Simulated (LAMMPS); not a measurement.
One boundary with several potentials: a symmetric tilt boundary about [1-10] in Fe (bcc), boundary plane (111) of one grain on (-1-11) of the other, Σ3.

The levels:
- EAM-type FeCr.cdeam: classical force field (static), pair style eam/cd, file FeCr.cdeam (LAMMPS); Stukowski, Sadigh, Erhart and Caro, Model Simul Mater Sci Eng, 7, 075005 (2009)
- EAM-type VFe_mm.eam.fs: classical force field (static), pair style eam/fs, file VFe_mm.eam.fs (LAMMPS)
- MEAM MoCoNiVFeAlCr_2nn.meam: classical force field (static), pair style meam, file MoCoNiVFeAlCr_2nn.meam (LAMMPS); Wang, J., Kwon, H., Kim, H.S. et al. A neural network model for high entropy alloy design. npj Comput Mater 9, 60 (2023).

```
potential                       energy  excess volume  lattice constant
---------------------------  ---------  -------------  ----------------
EAM-type FeCr.cdeam          1.29 J/m²         0.34 Å           2.855 Å
EAM-type VFe_mm.eam.fs       1.31 J/m²         0.36 Å           2.855 Å
MEAM MoCoNiVFeAlCr_2nn.meam  1.11 J/m²         0.22 Å           2.864 Å
```

Caution (row MEAM MoCoNiVFeAlCr_2nn.meam): the lowest energy was reached by under three starts, so a lower structure may have been missed.
